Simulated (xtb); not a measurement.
xtb 6.7.1, GFN2-xTB: Ti(amdMe)2(fmdH) (CC1[N](C)[Ti]23([NH]C=[NH]->2)([N](C)C(C)=[N]->3C)<-[N]=1C), charge 0, multiplicity 2, 37 atoms. The geometry is a generated start, not checked to be a minimum at this level.

```
Property                  Result
-----------------  -------------
run flags                 --grad
method                  GFN2-xTB
--acc                1 (default)
--etemp (K)        300 (default)
basis functions               91
valence electrons             91
```

Charge 0 and multiplicity 2 are set for this test and not shown to be the ground state. GFN-xTB has no spin term: --uhf 1 sets the occupations alone.

One run each on 1 thread. Values of broydamp tried: 0.02, 0.05, 0.1, 0.2, 0.4 (default), 0.6, 0.8, 1.

Predict the course of the SCC iterations along this series.

Fewest SCC iterations, within one of each other: 0.2 with 14, 0.4 (default) with 14, 0.6 with 14, 0.8 with 14, 1 with 14. The count rises to 23 at 0.02. All converge to one solution.

| broydamp | SCC iterations | end |
|---|---|---|
| 0.02 | 23 | same solution |
| 0.05 | 21 | same solution |
| 0.1 | 17 | same solution |
| 0.2 | 14 | same solution |
| 0.4 (default) | 14 | same solution |
| 0.6 | 14 | same solution |
| 0.8 | 14 | same solution |
| 1 | 14 | same solution |
